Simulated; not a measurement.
Take TiS₂ in the CdI2 type structure (space group P-3m1, No. 164; layered, stacked along the Cartesian z axis) as the base.

```
CELL_PARAMETERS angstrom
      3.40998     0.00000     0.00000
     -1.70499     2.95313     0.00000
      0.00000     0.00000     5.74070
ATOMIC_POSITIONS crystal
  Ti 0.00000 0.00000 0.00000
  S  0.33333 0.66667 0.24491
  S  0.66667 0.33333 0.75509
```

Method: Kohn–Sham DFT with the r2SCAN+rVV10 functional, run with PAW and 500 eV plane waves, spin-orbit coupling left out.

Before the change:

The shortest interatomic distance is 2.419 Å and the width of the top valence band is 2.64 eV. The density comes out as 3.22 g/cm³.

It is then changed as follows: full substitution Ti → Zr, then cell and atoms are relaxed.

Tabulated Pauling electronegativity and covalent radius: Ti 1.54, 1.60 Å; Zr 1.33, 1.75 Å.

**Question.** Estimate the effect on the shortest interatomic distance.

**Answer.** The shortest interatomic distance increases by 0.146 Å (2.419 Å → 2.565 Å).

**Question.** How does this affect the width of the top valence band?

**Answer.** The width of the top valence band drops by 0.67 eV (2.64 eV → 1.97 eV).

**Question.** Estimate the effect on the density.

**Answer.** The density increases by 0.548 g/cm³, from 3.22 g/cm³ to 3.76 g/cm³.

The levels and masses belong to the bands next to the band gap. No phonon test of stability was made. All final runs are without spin polarisation.
